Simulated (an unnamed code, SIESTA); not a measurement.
## One structure in several programs: BaC₂ (C2/c, 6 atoms in the cell)

Self-consistent single point.

```
CELL_PARAMETERS angstrom
      3.77493    -2.35399     0.00000
      3.77493     2.35399     0.00000
     -2.83915     0.00000     7.71389
ATOMIC_POSITIONS crystal
  Ba 0.81021 0.18979 0.25000
  Ba 0.18979 0.81021 0.75000
  C  0.58597 0.89327 0.44553
  C  0.41403 0.10673 0.55447
  C  0.10673 0.41403 0.05447
  C  0.89327 0.58597 0.94553
```

Shared settings, as the unnamed code writes them: kpoints.mp_grid.grid = 5 5 3; magnetization.spin_orbit = true; scf.occupations.method = fermi_dirac; scf.occupations.width = 0.05 eV. Potentials and cutoffs stand in the table.

```json
[
 {"code": "unnamed code", "model": "PBEsol with spin-orbit coupling, PAW files made with PBE", "pressure (GPa)": "0.35 (0.46 with the Pulay correction)", "largest force (eV/Å)": "1.242", "gap on the mesh (eV)": "2.215", "cutoff": "default"},
 {"code": "SIESTA", "model": "GGA PBEsol with spin-orbit coupling, numerical atomic orbitals DZP, PseudoDojo PBEsol fully relativistic norm-conserving potentials (rewritten from UPF to PSML)", "pressure (GPa)": "–", "largest force (eV/Å)": "3.588", "gap on the mesh (eV)": "3.702", "cutoff": "grid 350 Ry"}
]
```

Size of the force on each atom (eV/Å): Sizes of forces hide their directions.

```
code      Ba1    Ba2     C3     C4     C5     C6
------  -----  -----  -----  -----  -----  -----
unnamed  0.026  0.026  1.242  1.242  1.242  1.242
SIESTA  0.174  0.174  3.588  3.588  3.588  3.588
```

A dash marks a value that a program does not give, or that is left out as unsure.

Gaps are read on the mesh.

The spread over the programs that give each value: largest force within 2.346 eV/Å; gap on the mesh within 1.487 eV.

SIESTA uses small atom-centred bases, whose incompleteness enters pressures, forces and empty levels differently from a plane-wave cutoff. Its DZP basis here has no d functions on Ba, so it can't describe the empty Ba 5d states, which belong to the low conduction bands of barium compounds. Its wider gap is thus a fault of the basis, not a property of BaC₂ or of PBEsol.

The starting cell comes from a database of computed structures (which also holds hypothetical and non-ambient phases and stackings), without a prior relaxation at this level. Its lattice was rescaled by a random factor within 2.5 % of one.

Keys are those of the unnamed code.
